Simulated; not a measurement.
**HgSe: thickness series**

Start from HgSe in the zinc blende structure (space group F-43m, No. 216; a = 6.260 Å). Axes: x, y, z lie along the cube axes.

Free-standing slabs (2 atom(s) a layer) normal to [110] with 15 Å of vacuum; in-plane cell held at bulk.

Level of theory: plane-wave PAW DFT at the PBE level (unnamed code 420 eV), no spin-orbit coupling.

Candidates:
(a) 2 layers
(b) 3 layers
(c) 6 layers

For the base:

The band gap is zero.

Question: Order them by band gap, highest first.

Answer: (a) 2 layers (1.11 eV), (b) 3 layers (0.67 eV), (c) 6 layers (0.27 eV)

Spin-orbit coupling, missing from the scalar runs, can matter with Hg. No phonon test of stability was made. All final runs are without spin polarisation. The zero or small gap of HgSe can change with the level of theory.
